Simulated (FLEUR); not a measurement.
Input and output of a self-consistent single point for NaBi (P4/mmm, 2 atoms in the cell) (FLEUR).

Method of the run: PBEsol, all-electron FLAPW (FLEUR), scalar-relativistic valence with spin-orbit coupling in second variation run with FLEUR.

```yaml
crystal:
  lattice:
    - [3.40520, 0.00000, 0.00000]
    - [0.00000, 3.40520, 0.00000]
    - [0.00000, 0.00000, 4.86714]
  atoms:
    - { symbol: Na, position: [0.50000, 0.50000, 0.50000] }
    - { symbol: Bi, position: [0.00000, 0.00000, 0.00000] }
```

Reference input (self-consistent single point, DFT, PBEsol, all-electron FLAPW (FLEUR), scalar-relativistic valence): Kmax = 3.8 1/bohr; GmaxXC = 13.3 1/bohr; xcFunctional = PBEs; jspins = 1; l_soc = F; mode = hist; fermiSmearingEnergy = 0.00367493 Htr; mesh (inpgen div1-3) = 10 10 7; inpgen gamma flag = true; Gmax = 13.3 1/bohr; numbands = 0; maxIterBroyd = 25. This run's input differs from it in these lines:

```diff
@@ -16,2 +16,3 @@
 &kpt div1=10 div2=10 div3=7 gamma=t /
+&soc 0.0 0.0 /
 &end /
@@ -29,5 +30,5 @@
       <magnetism jspins="1"/>
-      <soc l_soc="F" theta="0.0" phi="0.0" spav="F"/>
+      <soc l_soc="T" theta="0.0" phi="0.0" spav="F"/>
       <expertModes spex="0" secvar="F"/>
-      <geometryOptimization l_f="T" forcealpha="1.0" forcemix="BFGS" epsdisp="0.00001" epsforce="0.00001"/>
+      <geometryOptimization l_f="F" forcealpha="1.0" forcemix="BFGS" epsdisp="0.00001" epsforce="0.00001"/>
       <ldaU l_linMix="F" mixParam="0.05" spinf="1.0"/>
```

Output (repeated stretches shortened):

```
 Iteration:     1   Distance:       4.38606136 me/bohr^3
 Iteration:     2   Distance:       4.12544241 me/bohr^3
 Iteration:     3   Distance:       0.93687934 me/bohr^3
 Iteration:     4   Distance:       0.17833671 me/bohr^3
 Iteration:     5   Distance:       0.16308682 me/bohr^3
   [... 5 lines left out ...]
 Iteration:    11   Distance:       0.00053554 me/bohr^3
 Iteration:    12   Distance:       0.00007322 me/bohr^3
 Iteration:    13   Distance:       0.00001175 me/bohr^3
 Iteration:    14   Distance:       0.00000964 me/bohr^3
 Run finished successfully
 Stop message:
   all done

[file out, last iteration]
             iter=     14
[...]
          total density-effective poten   -3.8855963106E+04
          total charge density-energy d   -4.0695088899E+02
 Updated energy parameters for spin:           1
[...]
 fermi energy and band-weighting factors:
   [... 7 lines left out ...]

[...]
FERMIE:
          first approx. to ef    (T=0)  :   0.177115 htr   (energy of the highest occ. eigenvalue)
          number of occ. states  (T=0)  :       2582
          first approx. to seigv (T=0)  : -28.027812 htr
          sum of weights of occ. states :  24.002857
          sum of semicore charge        :   0.000000 e
FERHIS:  Fermi-Energy by histogram:
          bandgap                     :   0.000000 htr
   [... lines left out ...]
          charge neutrality (T=0)     :   0.005714    (zero if the highest occ. eigenvalue is "entirely" occupied)
     EF_NEWTON:  Adjust Fermi-Energy by Newton-Method.
 Direct bandgap for spin            1 :    2.2887867997603395E-002  Htr
 ---->    free energy=                    -21737.9290288046 htr
   [... lines left out ...]
 TOTAL FORCE FOR ATOM TYPE=  2  X=  0.000   Y=  0.000   Z=  0.000
                       FX_TOT= 0.000000 FY_TOT= 0.000000 FZ_TOT= 0.000000
No new postions, force convergence required= 0.00001; max force distance= 0.00000
---->    distance of charge densities for spin  1                 it=   14:     0.000010 me/bohr**3
GENERALIZED ANDERSON MIXING: alpha=   0.05000 History-length=13
     ******* it= 14  is completed********
```

The run converged in 14 iterations. 

The starting cell comes from a database of computed structures (which also holds hypothetical and non-ambient phases and stackings), without a prior relaxation at this level. Values depend on the basis (sphere radii, cutoffs, local orbitals), which need not be converged. The log's line on a gap gives a spacing of levels on this mesh, which the program prints for metals too.

These are the values that this program gave, and no reference: the basis lacks p1/2 orbitals, which heavy p elements need under spin-orbit coupling.

Cost on one core of a shared machine: roughly 2 min.
